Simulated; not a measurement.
AlSb, response to strain

Start from AlSb in the zinc blende structure (space group F-43m, No. 216; a = 6.157 Å). Axes: x, y, z lie along the cube axes.

Strains are applied to the cell and any free atomic positions relax; under biaxial strain the out-of-plane vector relaxes too.

The values are results of PBEsol/PAW, scalar-relativistic without spin-orbit coupling, not measurements.

Candidates:
(a) biaxial strain +2.37 %, plane normal [110], relaxed out of plane
(b) biaxial strain −4.27 %, plane normal [001], relaxed out of plane
(c) isotropic strain −1.25 %
(d) biaxial strain −2.16 %, plane normal [001], relaxed out of plane
(e) biaxial strain −1.86 %, plane normal [111], relaxed out of plane

For the base:

- Smallest direct gap = 1.47 eV

Q: Order them by smallest direct gap, lowest first.

A: (a) biaxial strain +2.37 %, plane normal [110], relaxed out of plane (1.00 eV), (e) biaxial strain −1.86 %, plane normal [111], relaxed out of plane (1.53 eV), (d) biaxial strain −2.16 %, plane normal [001], relaxed out of plane (1.55 eV), (b) biaxial strain −4.27 %, plane normal [001], relaxed out of plane (1.61 eV), (c) isotropic strain −1.25 % (1.77 eV)

A biaxial case was relaxed in a doubled cell and then solved in the primitive one. Spin-orbit coupling, missing from the scalar runs, can matter with Sb. Stability against distortions was not tested.
